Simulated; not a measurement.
Here is the system:

```
MgSe
1.0
    0.00000     2.88130     2.72489
    2.72489     0.00000     2.72489
    2.72489     2.88130     0.00000
Se Mg
1 1
Cartesian
  0.00000   0.00000   0.00000
  2.72489   2.88130   2.72489
```

No spin polarisation.

A single point on MgSe with a change (uniaxial strain ε_yy = +5.74 %), its geometry relaxed with PBEsol.

Method: r2SCAN, scalar-relativistic without spin-orbit coupling. Γ-centred 10×10×10 mesh, Fermi–Dirac width 0.05 eV.

Predict the band gap, electron mass, gap character and hole mass.

The band gap is 2.19 eV. The electron mass is 0.45 mₑ along k, 0.26 mₑ across (at X) and the gap character comes out as indirect, Γ → X. The hole mass is 0.18 mₑ along y, 0.90 mₑ across (at Γ).

Single points use the geometry relaxed with PBEsol. Masses are band curvatures over ±0.01 Å⁻¹ around the edge. Along k means along the line from Γ to the band edge. No phonon test of stability was made. The cell was made from MgSe in the rock salt structure (space group Fm-3m, No. 225) by this change: uniaxial strain ε_yy = +5.74 %.
